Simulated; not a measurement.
Consider Rh in the fcc (Cu type) structure (space group Fm-3m, No. 225; a = 3.782 Å; relaxed with 0.1 eV smearing). Axes: x, y, z lie along the cube axes.

Level of theory: PBEsol (plane waves to 420 eV, PAW, no spin-orbit coupling).

Before the change:

- Shortest interatomic distance = 5.053 bohr

Perturbation: the cell is stretched by 2.00 % along z with no lateral relaxation; the atoms relax in the strained cell.

### Question
How does this affect the energy relative to the base?

### Answer
The energy increases by 7.5 meV/atom.

### Question
Estimate the effect on the stress.

### Answer
The stress (xx, yy, zz, yz, xz, xy; compression positive) amounts to (-3.8, -3.8, -8.7, 0.0, 0.0, 0.0) GPa.

Stability against distortions was not tested. The final runs are not spin-polarised. Rh lies near a magnetic instability that expansion can trigger; it was not tested.

The program is a first-principles code.
